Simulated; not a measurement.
Take Sn (space group I4_1/amd, No. 141; a = 5.949 Å, c = 3.214 Å; relaxed with 0.1 eV smearing) as the base. Axes: x, y, z lie along a, b, c of the conventional cell.

(Cell as relaxed with PBE.)

Levels (PAW): PBE (420 eV, spin-orbit coupling left out); r2SCAN (500 eV, spin-orbit coupling left out).

Each level relaxes its own structure.

```json
[
 {"base": "volume per atom", "PBE": "28.44 Å³", "r2SCAN": "27.60 Å³"},
 {"base": "lattice parameter a", "PBE": "5.949 Å", "r2SCAN": "5.887 Å"},
 {"base": "band gap", "PBE": "zero", "r2SCAN": "zero"}
]
```

It is then changed as follows: the cell is compressed by 0.50 % along y with no lateral relaxation; the atoms relax in the strained cell.

```tsv
quantity	PBE	r2SCAN
band gap	zero	zero
stress (xx, yy, zz, yz, xz, xy; compression positive)	(0.3, 0.3, 0.2, 0.0, 0.0, 0.0) GPa	(0.2, 0.4, 0.2, 0.0, 0.0, 0.0) GPa
shortest interatomic distance	3.073 Å	3.042 Å
```

PBE's shortest interatomic distance lies 0.031 Å above r2SCAN's (1.0 %); the two agree on the band gap. Neither level is exact; r2SCAN is the comparison here, not a measurement.

The stresses come from one k-mesh per level (20×20×20 for PBE, 21×21×21 for r2SCAN) at 0.1 eV smearing. Mesh and smearing can shift them by about 0.1 GPa in this metal, so the differences in stress between the two levels are not resolved.

Stability against distortions was not tested.
